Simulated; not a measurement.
The parent structure is MgO in the rock salt structure (space group Fm-3m, No. 225; a = 4.2149 Å).

All numbers come from an electronic-structure code, PBEsol, PAW, cutoff 420 eV, no SOC, earlier PAW set.

Before the change:

- Electron mass = 0.34 mₑ (at Γ)
- Shortest interatomic distance = 2.107 Å
- Band gap = 4.62 eV
- Gap character = direct at Γ

Perturbation: Se takes the place of O on all its sites, then cell and atoms are relaxed.

Tabulated Pauling electronegativity and covalent radius: O 3.44, 0.66 Å; Se 2.55, 1.20 Å.

What happens to the electron mass?

The electron mass changes from 0.34 mₑ (at Γ) to 0.49 mₑ along k, 0.23 mₑ across (at X).

What does the calculation give for the shortest interatomic distance after the change?

The shortest interatomic distance rises by 0.6172 Å, from 2.107 Å to 2.725 Å.

Estimate the effect on the band gap.

The band gap decreases by 2.84 eV (4.62 eV → 1.78 eV) and becomes indirect, Γ → X (base: direct at Γ).

Masses are band curvatures over ±0.01 Å⁻¹ around the edge. Along k means along the line from Γ to the band edge. Stability against distortions was not tested.
